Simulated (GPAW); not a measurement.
A working GPAW input for Cs2KScF6 (Fm-3m, 10 atoms in the cell) (DFT LDA (Perdew-Wang 92), plane waves, GPAW PAW datasets LDA (gpaw-data 1.0.1)):

```python
from ase import Atoms
from ase.units import GPa
from gpaw import GPAW, PW

atoms = Atoms(['K', 'Cs', 'Cs', 'Sc', 'F', 'F', 'F', 'F', 'F', 'F'],
              cell=[[0.000000, 4.665085, 4.665085],
                    [4.665085, 0.000000, 4.665085],
                    [4.665085, 4.665085, 0.000000]],
              positions=[[4.665085, 4.665085, 4.665085],
                         [2.332543, 2.332543, 2.332543],
                         [6.997628, 6.997628, 6.997628],
                         [0.000000, 0.000000, 0.000000],
                         [2.045453, 4.665085, 4.665085],
                         [7.284717, 4.665085, 4.665085],
                         [4.665085, 2.045453, 4.665085],
                         [4.665085, 7.284717, 4.665085],
                         [4.665085, 4.665085, 2.045453],
                         [4.665085, 4.665085, 7.284717]],
              pbc=True)

calc = GPAW(mode=PW(950),
            xc='LDA',
            kpts=(3, 3, 3),
            occupations={'name': 'methfessel-paxton', 'width': 0.02, 'order': 0},
            nbands=-6,
            convergence={'bands': -4},
            symmetry={'symmorphic': False, 'tolerance': 0.0005},
            maxiter=100)

atoms.calc = calc

energy = atoms.get_potential_energy()
print('Energy (eV):', round(energy, 6))
forces = atoms.get_forces()
print('Forces (eV/Ang):')
print(forces.round(5))
stress = atoms.get_stress()
print('Stress (GPa, Voigt):', (stress / GPa).round(4))
```

The run converged in 30 iterations: free energy E − TS (from the program's reference atoms) -56.3815 eV; top of the valence band (on the code's own zero) -0.08 eV; gap on the k-point mesh 6.46 eV; largest force (vector length) 0.411 eV/Å. Each of these slips is then made, one at a time:

(1)
cell numbers converted the wrong way (times 0.529), with the atoms given by their correct fractional coordinates (scaled_positions), so that they move with the cell; maxiter: 100 → 60

(2)
the Cartesian coordinates typed as fractional ones (positions → scaled_positions, with the same numbers)

Problem. What happens in each case?

Solution. 
(1) Cell lengths in the wrong unit (bohr against Å). The run converged in 24 iterations without an error; against the sound input the free energy goes up by 51.9 eV/atom, the largest force goes from 0.411 to 106.2 eV/Å and no clean gap remains on the mesh (levels overlap or are partly filled), against 6.46 eV before.

(2) Fractional and Cartesian coordinates mixed up. The program stopped before any SCF iteration, with the message: gpaw.utilities.AtomsTooClose: Atoms are too close, e.g. 0.03833229916228849 Å.

The starting cell comes from a database of computed structures (which also holds hypothetical and non-ambient phases and stackings), without a prior relaxation at this level.

Left out of this page: 4 runs of the series outside the window shown, repeating another row's setting, or not comparable.
